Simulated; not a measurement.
System: Al vacancy in ScAl3 (Pm-3m) (neutral cell). The step: one Al atom jumps into the vacancy from a nearby Al site; the atom moves 2.85 Å along (-0.49, 0.49, 0.00) of the unit cell; the moving atom starts with neighbours 2 Al at 2.88, 2 Al at 2.90, 2 Al at 2.91, Al at 2.93; 2 Sc at 2.90, 2 Sc at 2.92 Å and ends with 2 Al at 2.88, 2 Al at 2.90, 2 Al at 2.91, Al at 2.93; 2 Sc at 2.90, 2 Sc at 2.91 Å. DFT values are from the program (plane-wave PAW, 420 eV unless said) in a cell of 32 host sites, spin-restricted, static, with no finite-size correction. Forms of the defect that were not tried may lie lower. For the PBE band: the saddle point's order was not checked, and it lies on a symmetry element of the cell, where a band can be held.

| Level | Forward barrier (eV) | Cost of the band or of the saddle's single point |
|---|---|---|
| CHGNet universal potential (has no charge state), its own band | 0.18 | - |
| PBE, a 2×2×2 k-point mesh shifted by half a step, band relaxed | 0.90 | roughly 6 core-minutes |
| PBE, a 4×4×4 k-point mesh shifted by half a step, same geometries | 0.86 | around 110 core-seconds (rough) |
| r2SCAN at 500 eV, a 2×2×2 k-point mesh shifted by half a step, same geometries | [?] | about 30 core-seconds (a rough figure) |

Problem. Complete the blanks.

Solution. 
- r2SCAN at 500 eV, a 2×2×2 k-point mesh shifted by half a step, same geometries, Forward barrier (eV): 0.99

The program is a quantum-chemistry and plane-wave code.
